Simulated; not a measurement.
System: single layer of HfS2 (symmetry P-3m1 as a slab, 3 atoms a cell), relaxed.

Input:

```xyz
3
Lattice="1.8250 -3.1611 0.0000 1.8250 3.1611 0.0000 0.0000 0.0000 22.8600" Properties=species:S:1:pos:R:3 pbc="T T T"
Hf     3.6501     0.0000    11.4300
S      1.8250    -1.0537     9.9825
S      1.8250     1.0537    12.8775
```

Tersoff–Hamann model: the current follows the density of the states in the bias window at the tip's centre.

Mesh 18×18×1, no spin-orbit coupling, no spin polarisation; biases count from the run's Fermi level.

Question: Give the constant-current image of the upper face at a sample bias of -1.6 V from a Fermi level inside the gap (filled states down to 1.0 eV under the valence edge) over one cell, by PBE, Tersoff-Hamann images. The set point is the mean density 3.5 Å over the top atom.

Answer: Corrugation 0.31 Å, highest over S3 and the sites alike, lowest over Hf1 and the sites alike. Tip height over the top atom in Å, x and y in fractions of the first two vectors:

```
|001345667766543100|
|013456778776543100|
|134577888877543111|
|245788999887542111|
|356789999876532112|
|467899999876432123|
|567899998765422224|
|578899988754321234|
|577888877543211234|
|567787765432111234|
|566776654321111234|
|455555443211011234|
|344443322111111223|
|233322221111111222|
|111111122222222111|
|000111223333322111|
|000112344444432110|
|000123455555432100|
```
Scale: ten equal steps from 3.35 (start of '0') to 3.66 (end of '9'), in the order '0123456789'; x runs from 0.000 to 0.944, y from 0.000 (bottom) to 0.944 (top).
